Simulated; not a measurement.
# Fermi-surface data of TiN under load (space group Fm-3m)

```xyz
2
Lattice="0.0000 2.0907 2.0907 2.0907 0.0000 2.0907 2.0907 2.0907 0.0000" Properties=species:S:1:pos:R:3 pbc="T T T"
Ti     0.0000     0.0000     0.0000
N      2.0907     2.0907     2.0907
```

The numbers are results of PBEsol, rigid bands (plane waves, PAW, scalar-relativistic), not measurements. Condition of this run: hydrostatic pressure 5 GPa (the target of the relaxation). Geometry: cell and atoms relaxed with PBEsol, then loaded as said.

The density of states at the Fermi level is 0.784 states/(eV·cell), both spins and the bare Sommerfeld coefficient is 0.92 mJ/(mol of atoms·K²). The drude plasma energy comes out as 8.0 eV. The root-mean-square Fermi velocity is 7.6e5 m/s and the resistivity times τ comes out as 7.6 ×10⁻²² Ω·m·s.

A metal at this level (no band gap); rigid bands, thermally averaged at 300 K, both spins. Spin-orbit coupling is left out. τ is one relaxation time for all states.
